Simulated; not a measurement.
Start of a relaxation of Ge/AlAs (001) superlattice on Ge, mixed-anion interfaces in a c2x2 pattern:

```yaml
crystal:
  lattice:
    - [8.15530, 0.00000, 0.00000]
    - [0.00000, 8.15530, 0.00000]
    - [0.00000, 0.00000, 34.35115]
  atoms:
    - { symbol: As, position: [0.25000, 0.00000, 0.00000] }
    - { symbol: Ge, position: [0.25000, 0.50000, 0.00000] }
    - { symbol: Ge, position: [0.75000, 0.00000, 0.00000] }
    - { symbol: As, position: [0.75000, 0.50000, 0.00000] }
    - { symbol: Ge, position: [0.25000, 0.25000, 0.04185] }
    - { symbol: Ge, position: [0.25000, 0.75000, 0.04185] }
    - { symbol: Ge, position: [0.75000, 0.25000, 0.04185] }
    - { symbol: Ge, position: [0.75000, 0.75000, 0.04185] }
    - { symbol: Ge, position: [0.00000, 0.25000, 0.08370] }
    - { symbol: Ge, position: [0.00000, 0.75000, 0.08370] }
    - { symbol: Ge, position: [0.50000, 0.25000, 0.08370] }
    - { symbol: Ge, position: [0.50000, 0.75000, 0.08370] }
    - { symbol: Ge, position: [0.00000, 0.00000, 0.12556] }
    - { symbol: Ge, position: [0.00000, 0.50000, 0.12556] }
    - { symbol: Ge, position: [0.50000, 0.00000, 0.12556] }
    - { symbol: Ge, position: [0.50000, 0.50000, 0.12556] }
    - { symbol: Ge, position: [0.25000, 0.00000, 0.16741] }
    - { symbol: Ge, position: [0.25000, 0.50000, 0.16741] }
    - { symbol: Ge, position: [0.75000, 0.00000, 0.16741] }
    - { symbol: Ge, position: [0.75000, 0.50000, 0.16741] }
    - { symbol: Ge, position: [0.25000, 0.25000, 0.20926] }
    - { symbol: Ge, position: [0.25000, 0.75000, 0.20926] }
    - { symbol: Ge, position: [0.75000, 0.25000, 0.20926] }
    - { symbol: Ge, position: [0.75000, 0.75000, 0.20926] }
    - { symbol: Ge, position: [0.00000, 0.25000, 0.25111] }
    - { symbol: Ge, position: [0.00000, 0.75000, 0.25111] }
    - { symbol: Ge, position: [0.50000, 0.25000, 0.25111] }
    - { symbol: Ge, position: [0.50000, 0.75000, 0.25111] }
    - { symbol: Ge, position: [0.00000, 0.00000, 0.29296] }
    - { symbol: Ge, position: [0.00000, 0.50000, 0.29296] }
    - { symbol: Ge, position: [0.50000, 0.00000, 0.29296] }
    - { symbol: Ge, position: [0.50000, 0.50000, 0.29296] }
    - { symbol: Ge, position: [0.25000, 0.00000, 0.33482] }
    - { symbol: Ge, position: [0.25000, 0.50000, 0.33482] }
    - { symbol: Ge, position: [0.75000, 0.00000, 0.33482] }
    - { symbol: Ge, position: [0.75000, 0.50000, 0.33482] }
    - { symbol: Ge, position: [0.25000, 0.25000, 0.37667] }
    - { symbol: Ge, position: [0.25000, 0.75000, 0.37667] }
    - { symbol: Ge, position: [0.75000, 0.25000, 0.37667] }
    - { symbol: Ge, position: [0.75000, 0.75000, 0.37667] }
    - { symbol: Ge, position: [0.00000, 0.25000, 0.41852] }
    - { symbol: Ge, position: [0.00000, 0.75000, 0.41852] }
    - { symbol: Ge, position: [0.50000, 0.25000, 0.41852] }
    - { symbol: Ge, position: [0.50000, 0.75000, 0.41852] }
    - { symbol: Ge, position: [0.00000, 0.00000, 0.46037] }
    - { symbol: Ge, position: [0.00000, 0.50000, 0.46037] }
    - { symbol: Ge, position: [0.50000, 0.00000, 0.46037] }
    - { symbol: Ge, position: [0.50000, 0.50000, 0.46037] }
    - { symbol: As, position: [0.25000, 0.00000, 0.50222] }
    - { symbol: Ge, position: [0.25000, 0.50000, 0.50222] }
    - { symbol: Ge, position: [0.75000, 0.00000, 0.50222] }
    - { symbol: As, position: [0.75000, 0.50000, 0.50222] }
    - { symbol: Al, position: [0.25000, 0.25000, 0.54370] }
    - { symbol: Al, position: [0.25000, 0.75000, 0.54370] }
    - { symbol: Al, position: [0.75000, 0.25000, 0.54370] }
    - { symbol: Al, position: [0.75000, 0.75000, 0.54370] }
    - { symbol: As, position: [0.00000, 0.25000, 0.58519] }
    - { symbol: As, position: [0.00000, 0.75000, 0.58519] }
    - { symbol: As, position: [0.50000, 0.25000, 0.58519] }
    - { symbol: As, position: [0.50000, 0.75000, 0.58519] }
    - { symbol: Al, position: [0.00000, 0.00000, 0.62667] }
    - { symbol: Al, position: [0.00000, 0.50000, 0.62667] }
    - { symbol: Al, position: [0.50000, 0.00000, 0.62667] }
    - { symbol: Al, position: [0.50000, 0.50000, 0.62667] }
    - { symbol: As, position: [0.25000, 0.00000, 0.66815] }
    - { symbol: As, position: [0.25000, 0.50000, 0.66815] }
    - { symbol: As, position: [0.75000, 0.00000, 0.66815] }
    - { symbol: As, position: [0.75000, 0.50000, 0.66815] }
    - { symbol: Al, position: [0.25000, 0.25000, 0.70963] }
    - { symbol: Al, position: [0.25000, 0.75000, 0.70963] }
    - { symbol: Al, position: [0.75000, 0.25000, 0.70963] }
    - { symbol: Al, position: [0.75000, 0.75000, 0.70963] }
    - { symbol: As, position: [0.00000, 0.25000, 0.75111] }
    - { symbol: As, position: [0.00000, 0.75000, 0.75111] }
    - { symbol: As, position: [0.50000, 0.25000, 0.75111] }
    - { symbol: As, position: [0.50000, 0.75000, 0.75111] }
    - { symbol: Al, position: [0.00000, 0.00000, 0.79259] }
    - { symbol: Al, position: [0.00000, 0.50000, 0.79259] }
    - { symbol: Al, position: [0.50000, 0.00000, 0.79259] }
    - { symbol: Al, position: [0.50000, 0.50000, 0.79259] }
    - { symbol: As, position: [0.25000, 0.00000, 0.83407] }
    - { symbol: As, position: [0.25000, 0.50000, 0.83407] }
    - { symbol: As, position: [0.75000, 0.00000, 0.83407] }
    - { symbol: As, position: [0.75000, 0.50000, 0.83407] }
    - { symbol: Al, position: [0.25000, 0.25000, 0.87556] }
    - { symbol: Al, position: [0.25000, 0.75000, 0.87556] }
    - { symbol: Al, position: [0.75000, 0.25000, 0.87556] }
    - { symbol: Al, position: [0.75000, 0.75000, 0.87556] }
    - { symbol: As, position: [0.00000, 0.25000, 0.91704] }
    - { symbol: As, position: [0.00000, 0.75000, 0.91704] }
    - { symbol: As, position: [0.50000, 0.25000, 0.91704] }
    - { symbol: As, position: [0.50000, 0.75000, 0.91704] }
    - { symbol: Al, position: [0.00000, 0.00000, 0.95852] }
    - { symbol: Al, position: [0.00000, 0.50000, 0.95852] }
    - { symbol: Al, position: [0.50000, 0.00000, 0.95852] }
    - { symbol: Al, position: [0.50000, 0.50000, 0.95852] }
```

Level of theory: PBE (plane waves to 420 eV, PAW). No spin–orbit coupling. Its k-point mesh 4×4×1, Fermi–Dirac width 0.01 eV.

Held fixed: cell quantities a, b, angles; free forces relaxed under 0.025 eV/Å.

Question: What does it relax into, and how much energy is released?

Answer: The energy falls by 0.101 eV, and the end has space group P-42m, which the start had and the run cannot lower.

```yaml
crystal:
  lattice:
    - [8.15530, 0.00000, 0.00000]
    - [0.00000, 8.15530, 0.00000]
    - [0.00000, 0.00000, 34.37522]
  atoms:
    - { symbol: As, position: [0.25000, 0.00000, 0.00027] }
    - { symbol: Ge, position: [0.25000, 0.50000, 0.99863] }
    - { symbol: Ge, position: [0.75000, 0.00000, 0.99863] }
    - { symbol: As, position: [0.75000, 0.50000, 0.00027] }
    - { symbol: Ge, position: [0.25000, 0.25500, 0.04215] }
    - { symbol: Ge, position: [0.25000, 0.74500, 0.04215] }
    - { symbol: Ge, position: [0.75000, 0.24500, 0.04215] }
    - { symbol: Ge, position: [0.75000, 0.75500, 0.04215] }
    - { symbol: Ge, position: [0.00000, 0.25000, 0.08388] }
    - { symbol: Ge, position: [0.00000, 0.75000, 0.08388] }
    - { symbol: Ge, position: [0.50000, 0.25000, 0.08388] }
    - { symbol: Ge, position: [0.50000, 0.75000, 0.08388] }
    - { symbol: Ge, position: [0.99820, 0.00000, 0.12561] }
    - { symbol: Ge, position: [0.00180, 0.50000, 0.12561] }
    - { symbol: Ge, position: [0.50180, 0.00000, 0.12561] }
    - { symbol: Ge, position: [0.49820, 0.50000, 0.12561] }
    - { symbol: Ge, position: [0.25000, 0.00000, 0.16716] }
    - { symbol: Ge, position: [0.25000, 0.50000, 0.16778] }
    - { symbol: Ge, position: [0.75000, 0.00000, 0.16778] }
    - { symbol: Ge, position: [0.75000, 0.50000, 0.16716] }
    - { symbol: Ge, position: [0.25000, 0.24961, 0.20928] }
    - { symbol: Ge, position: [0.25000, 0.75039, 0.20928] }
    - { symbol: Ge, position: [0.75000, 0.25039, 0.20928] }
    - { symbol: Ge, position: [0.75000, 0.74961, 0.20928] }
    - { symbol: Ge, position: [0.00000, 0.25000, 0.25111] }
    - { symbol: Ge, position: [0.00000, 0.75000, 0.25111] }
    - { symbol: Ge, position: [0.50000, 0.25000, 0.25111] }
    - { symbol: Ge, position: [0.50000, 0.75000, 0.25111] }
    - { symbol: Ge, position: [0.00039, 0.00000, 0.29294] }
    - { symbol: Ge, position: [0.99961, 0.50000, 0.29294] }
    - { symbol: Ge, position: [0.49961, 0.00000, 0.29294] }
    - { symbol: Ge, position: [0.50039, 0.50000, 0.29294] }
    - { symbol: Ge, position: [0.25000, 0.00000, 0.33506] }
    - { symbol: Ge, position: [0.25000, 0.50000, 0.33444] }
    - { symbol: Ge, position: [0.75000, 0.00000, 0.33444] }
    - { symbol: Ge, position: [0.75000, 0.50000, 0.33506] }
    - { symbol: Ge, position: [0.25000, 0.25180, 0.37662] }
    - { symbol: Ge, position: [0.25000, 0.74820, 0.37662] }
    - { symbol: Ge, position: [0.75000, 0.24820, 0.37662] }
    - { symbol: Ge, position: [0.75000, 0.75180, 0.37662] }
    - { symbol: Ge, position: [0.00000, 0.25000, 0.41834] }
    - { symbol: Ge, position: [0.00000, 0.75000, 0.41834] }
    - { symbol: Ge, position: [0.50000, 0.25000, 0.41834] }
    - { symbol: Ge, position: [0.50000, 0.75000, 0.41834] }
    - { symbol: Ge, position: [0.99500, 0.00000, 0.46008] }
    - { symbol: Ge, position: [0.00500, 0.50000, 0.46008] }
    - { symbol: Ge, position: [0.50500, 0.00000, 0.46008] }
    - { symbol: Ge, position: [0.49500, 0.50000, 0.46008] }
    - { symbol: As, position: [0.25000, 0.00000, 0.50195] }
    - { symbol: Ge, position: [0.25000, 0.50000, 0.50360] }
    - { symbol: Ge, position: [0.75000, 0.00000, 0.50360] }
    - { symbol: As, position: [0.75000, 0.50000, 0.50195] }
    - { symbol: Al, position: [0.25000, 0.25035, 0.54394] }
    - { symbol: Al, position: [0.25000, 0.74965, 0.54394] }
    - { symbol: Al, position: [0.75000, 0.24965, 0.54394] }
    - { symbol: Al, position: [0.75000, 0.75035, 0.54394] }
    - { symbol: As, position: [0.00000, 0.25000, 0.58549] }
    - { symbol: As, position: [0.00000, 0.75000, 0.58549] }
    - { symbol: As, position: [0.50000, 0.25000, 0.58549] }
    - { symbol: As, position: [0.50000, 0.75000, 0.58549] }
    - { symbol: Al, position: [0.99868, 0.00000, 0.62693] }
    - { symbol: Al, position: [0.00132, 0.50000, 0.62693] }
    - { symbol: Al, position: [0.50132, 0.00000, 0.62693] }
    - { symbol: Al, position: [0.49868, 0.50000, 0.62693] }
    - { symbol: As, position: [0.25000, 0.00000, 0.66806] }
    - { symbol: As, position: [0.25000, 0.50000, 0.66859] }
    - { symbol: As, position: [0.75000, 0.00000, 0.66859] }
    - { symbol: As, position: [0.75000, 0.50000, 0.66806] }
    - { symbol: Al, position: [0.25000, 0.24965, 0.70972] }
    - { symbol: Al, position: [0.25000, 0.75035, 0.70972] }
    - { symbol: Al, position: [0.75000, 0.25035, 0.70972] }
    - { symbol: Al, position: [0.75000, 0.74965, 0.70972] }
    - { symbol: As, position: [0.00000, 0.25000, 0.75111] }
    - { symbol: As, position: [0.00000, 0.75000, 0.75111] }
    - { symbol: As, position: [0.50000, 0.25000, 0.75111] }
    - { symbol: As, position: [0.50000, 0.75000, 0.75111] }
    - { symbol: Al, position: [0.00035, 0.00000, 0.79250] }
    - { symbol: Al, position: [0.99965, 0.50000, 0.79250] }
    - { symbol: Al, position: [0.49965, 0.00000, 0.79250] }
    - { symbol: Al, position: [0.50035, 0.50000, 0.79250] }
    - { symbol: As, position: [0.25000, 0.00000, 0.83416] }
    - { symbol: As, position: [0.25000, 0.50000, 0.83364] }
    - { symbol: As, position: [0.75000, 0.00000, 0.83364] }
    - { symbol: As, position: [0.75000, 0.50000, 0.83416] }
    - { symbol: Al, position: [0.25000, 0.25132, 0.87529] }
    - { symbol: Al, position: [0.25000, 0.74868, 0.87529] }
    - { symbol: Al, position: [0.75000, 0.24868, 0.87529] }
    - { symbol: Al, position: [0.75000, 0.75132, 0.87529] }
    - { symbol: As, position: [0.00000, 0.25000, 0.91674] }
    - { symbol: As, position: [0.00000, 0.75000, 0.91674] }
    - { symbol: As, position: [0.50000, 0.25000, 0.91674] }
    - { symbol: As, position: [0.50000, 0.75000, 0.91674] }
    - { symbol: Al, position: [0.99965, 0.00000, 0.95828] }
    - { symbol: Al, position: [0.00035, 0.50000, 0.95828] }
    - { symbol: Al, position: [0.50035, 0.00000, 0.95828] }
    - { symbol: Al, position: [0.49965, 0.50000, 0.95828] }
```
